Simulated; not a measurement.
Take Fe in the bcc (W type) structure (space group Im-3m, No. 229; a = 2.832 Å; ferromagnetic) as the base. Axes: x, y, z lie along the cube axes.

Method: PBE (PAW, scalar-relativistic without spin-orbit coupling).

Before the change:

The magnetic state is ferromagnetic and the pressure is 0.0 GPa. The volume per atom is 11.35 Å³.

The change: compressive biaxial strain of 0.63 % in the plane normal to [111], as in epitaxy on a mismatched substrate; the out-of-plane cell vector and the atoms relax.

Q: How does this affect the magnetic state, energy relative to the base, pressure and volume per atom?

A: The magnetic state is still ferromagnetic; the energy grows by 1.1 meV/atom; the pressure (mean of the normal stresses, compression positive) goes from zero to 1.7 GPa; the volume per atom shrinks by 0.089 Å³ to 11.27 Å³.

The magnetic state is the one reached from the starting moments; the real material's order can differ, and small cells can't hold many antiferromagnetic ones. Without a gap, meshes like the base's 23×23×23 leave anisotropic stresses uncertain by several tenths of a GPa, and small strain energies with them. No phonon test of stability was made.
